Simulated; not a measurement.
Cell and atoms of amorphous B20Te30: The frame is taken from the quench, at a set temperature of 300 K (mean kinetic temperature of the stretch 308 K), run with the CHGNet potential and a short-range wall. The volume is set by the preparation, not predicted. It is a model cell: composition and starting density were chosen by hand, and all elements were melted together. Levels lie close to the Fermi energy in this frame, and no moments were tried. The stretch lasted under a few ps.

```xyz
50
Lattice="10.7865 0.0000 0.0000 0.0000 10.7865 0.0000 0.0000 0.0000 10.7865" Properties=species:S:1:pos:R:3 pbc="T T T"
B      7.6243     7.4599     9.0679
B     10.6465     8.6167     4.4298
B      1.8777     5.7027    10.2164
B      1.3102     9.0910     4.9425
B      9.6813    10.0124     3.8600
B      5.0205     1.3202     0.4728
B      2.7029     4.8321     8.8815
B      9.6284     7.1687     4.6666
B      1.8639     0.7592     3.3637
B      8.6400     4.7934     7.7153
B      7.8729     7.6384     4.2415
B      1.2011     4.2210     9.5413
B      9.9965     0.3107     2.4942
B      0.0572     0.6687     4.0151
B      2.6973    10.1181     4.0212
B      1.4135     0.1261     4.9027
B      4.5404     1.6323     9.6307
B      7.8784     6.4047     7.5511
B      9.3409     8.3410     3.3557
B     10.6291    10.1964     5.2641
Te     9.8945    10.3847     7.2530
Te    10.1723     5.2692     3.8985
Te     4.7088    10.3828     4.9942
Te     5.6858    10.2789     1.4067
Te     6.4407     6.8183     5.9796
Te     2.7256     5.3690     6.8241
Te     9.4017     7.7931     1.3099
Te     4.9226     2.5759     5.2466
Te     2.5095     0.9005     9.5489
Te     5.7030     2.7913     1.8786
Te     3.2063     5.8780     1.3038
Te     2.1105     1.4948     6.6297
Te     9.6450     2.4166     4.5522
Te     6.7775     6.3159     2.9170
Te     7.6870     9.7732     4.7029
Te     7.5704     3.2489     6.6712
Te     8.3887     9.3090     9.6595
Te    10.4226     3.5510     8.2785
Te     4.5322     3.9332     9.3502
Te     5.5440     8.0124     9.0974
Te     7.8635     5.4330     9.8078
Te     1.1523     0.3126     1.3102
Te     2.7918     2.7746     3.2479
Te     9.9174     6.9226     6.8371
Te     2.4317     8.0707     3.1619
Te     2.5340     8.5488     6.6592
Te     8.5118     1.5657     1.5199
Te     1.2468     7.8024    10.0790
Te     0.7701     4.1878     0.8674
Te     6.0972     0.8714     8.4120
```

These are PBE-D3(BJ), scalar-relativistic without spin-orbit coupling, PAW (unnamed code default set, large-core Te) (plane waves to 420 eV) values and carry that method's errors. Sampling: one k-point at (1/4, 1/4, 1/4); Fermi-Dirac width 0.05 eV; no spin polarisation. One k-point is coarse where levels lie close to the Fermi energy, as here: forces can move by some tenths of an eV/Å on a denser mesh.

What static pressure (without the ions' kinetic part) does the frame have on this sampling and cutoff?

1.33 GPa

What forces act on the atoms?


```json
[
 {"atom": "B1", "Fx": "-0.19", "Fy": "-1.31", "Fz": "-1.55"},
 {"atom": "B2", "Fx": "-1.39", "Fy": "-0.78", "Fz": "-0.28"},
 {"atom": "B3", "Fx": "0.61", "Fy": "0.89", "Fz": "-0.52"},
 {"atom": "B4", "Fx": "1.51", "Fy": "1.57", "Fz": "0.88"},
 {"atom": "B5", "Fx": "1.06", "Fy": "-0.10", "Fz": "-0.95"},
 {"atom": "B6", "Fx": "0.16", "Fy": "-0.63", "Fz": "-0.89"},
 {"atom": "B7", "Fx": "-2.11", "Fy": "0.12", "Fz": "0.79"},
 {"atom": "B8", "Fx": "-0.64", "Fy": "1.78", "Fz": "0.03"},
 {"atom": "B9", "Fx": "0.21", "Fy": "-0.38", "Fz": "0.38"},
 {"atom": "B10", "Fx": "-0.22", "Fy": "0.94", "Fz": "0.43"},
 {"atom": "B11", "Fx": "0.57", "Fy": "-0.63", "Fz": "0.46"},
 {"atom": "B12", "Fx": "1.29", "Fy": "0.40", "Fz": "-0.01"},
 {"atom": "B13", "Fx": "0.07", "Fy": "0.20", "Fz": "0.49"},
 {"atom": "B14", "Fx": "-0.05", "Fy": "-0.76", "Fz": "-0.19"},
 {"atom": "B15", "Fx": "-0.49", "Fy": "0.68", "Fz": "-0.22"},
 {"atom": "B16", "Fx": "-0.09", "Fy": "-0.21", "Fz": "0.73"},
 {"atom": "B17", "Fx": "-0.37", "Fy": "0.70", "Fz": "1.67"},
 {"atom": "B18", "Fx": "0.99", "Fy": "0.48", "Fz": "1.38"},
 {"atom": "B19", "Fx": "0.07", "Fy": "0.18", "Fz": "1.59"},
 {"atom": "B20", "Fx": "1.68", "Fy": "-0.37", "Fz": "-1.22"},
 {"atom": "Te21", "Fx": "0.05", "Fy": "0.43", "Fz": "0.94"},
 {"atom": "Te22", "Fx": "0.87", "Fy": "-0.72", "Fz": "-1.06"},
 {"atom": "Te23", "Fx": "-0.96", "Fy": "-0.16", "Fz": "0.24"},
 {"atom": "Te24", "Fx": "-0.29", "Fy": "-0.63", "Fz": "-0.09"},
 {"atom": "Te25", "Fx": "-1.12", "Fy": "-0.19", "Fz": "-0.43"},
 {"atom": "Te26", "Fx": "0.02", "Fy": "0.74", "Fz": "-1.03"},
 {"atom": "Te27", "Fx": "-0.02", "Fy": "-1.08", "Fz": "-0.98"},
 {"atom": "Te28", "Fx": "-0.54", "Fy": "-0.43", "Fz": "-0.10"},
 {"atom": "Te29", "Fx": "-0.56", "Fy": "-0.54", "Fz": "-1.27"},
 {"atom": "Te30", "Fx": "0.19", "Fy": "0.77", "Fz": "0.49"},
 {"atom": "Te31", "Fx": "0.71", "Fy": "-0.56", "Fz": "-0.59"},
 {"atom": "Te32", "Fx": "-0.17", "Fy": "0.20", "Fz": "-0.18"},
 {"atom": "Te33", "Fx": "-0.58", "Fy": "0.64", "Fz": "0.11"},
 {"atom": "Te34", "Fx": "-0.32", "Fy": "-0.13", "Fz": "-0.78"},
 {"atom": "Te35", "Fx": "-0.72", "Fy": "1.28", "Fz": "-0.17"},
 {"atom": "Te36", "Fx": "-0.57", "Fy": "-0.79", "Fz": "-0.08"},
 {"atom": "Te37", "Fx": "0.80", "Fy": "1.12", "Fz": "1.00"},
 {"atom": "Te38", "Fx": "-0.09", "Fy": "-1.09", "Fz": "-0.60"},
 {"atom": "Te39", "Fx": "1.73", "Fy": "-0.13", "Fz": "0.17"},
 {"atom": "Te40", "Fx": "-1.35", "Fy": "0.95", "Fz": "0.16"},
 {"atom": "Te41", "Fx": "0.23", "Fy": "-0.53", "Fz": "0.62"},
 {"atom": "Te42", "Fx": "-0.49", "Fy": "-0.66", "Fz": "0.35"},
 {"atom": "Te43", "Fx": "-0.47", "Fy": "0.17", "Fz": "0.10"},
 {"atom": "Te44", "Fx": "0.80", "Fy": "0.70", "Fz": "0.45"},
 {"atom": "Te45", "Fx": "-0.33", "Fy": "-0.18", "Fz": "-0.08"},
 {"atom": "Te46", "Fx": "0.44", "Fy": "-1.15", "Fz": "1.48"},
 {"atom": "Te47", "Fx": "0.25", "Fy": "0.27", "Fz": "-0.55"},
 {"atom": "Te48", "Fx": "-0.30", "Fy": "-0.01", "Fz": "-0.60"},
 {"atom": "Te49", "Fx": "-0.54", "Fy": "-0.33", "Fz": "0.34"},
 {"atom": "Te50", "Fx": "0.63", "Fy": "-0.71", "Fz": "-0.87"}
]
```
(forces in eV/Å)
